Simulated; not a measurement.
Functionals compared on the (111)B surface of 3C silicon carbide, C-terminated, ideal C-terminated 1x1 (bottom of the slab: 1 H on 1 bottom site), in the program (plane waves, PAW). The structure was relaxed with PBE; the other rows are single points on it. Cutoff 420 eV (500 eV for r2SCAN).

Model: 9-atom slab, 9.7 Å thick at the start with caps and adatoms (thin: gaps and levels are the slab's own), 10x10x1 mesh, Fermi-Dirac 0.025 eV, dipole correction, 2 atoms held, the rest relaxed; start symmetry kept, larger cells not searched; spin-polarised, ending with about 1.0 μB a cell; orders that need a larger cell were not tried, no spin-orbit, no U. In PBE it is, or lies within 0.01 eV a 1x1 cell of, the lowest of the 2 structures of its composition computed so far; subsurface sites and larger cells were not tried. These notes are the PBE run's. r2SCAN: The program's check for a lower electronic state was not made.

| functional | magnetic moment of the cell (μB) | rough cost of the single point |
|---|---|---|
| PBE | 1.00 | – |
| r2SCAN | 1.00 | around 50 core-seconds (rough) |

The program is a code for electronic structure.
